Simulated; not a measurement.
## Element substitutions in Te

The parent structure is Te (space group P3_121, No. 152; a = 4.624 Å, c = 5.903 Å).

Each row replaces one element on all its sites; cell and atoms are relaxed. All three candidates leave the chain structure of Te and end in the simple cubic structure (Pm-3m), which is not the ambient-pressure structure of Pt, Ge or Ir.

Calculations: Kohn–Sham DFT with the r2SCAN functional, run with PAW and 500 eV plane waves, without spin-orbit coupling.

Candidates:
(a) Te → Pt
(b) Te → Ge
(c) Te → Ir

Base values:

```
Quantity            Value
---------------  --------
Volume per atom  36.44 Å³
```

**Question.** Order them by volume per atom, lowest first.

**Answer.** (c) Te → Ir (16.60 Å³), (a) Te → Pt (17.65 Å³), (b) Te → Ge (19.28 Å³)

A substituted structure can be a hypothetical phase: it was relaxed in the symmetry of its start and not tested for stability. All runs are without spin polarisation.
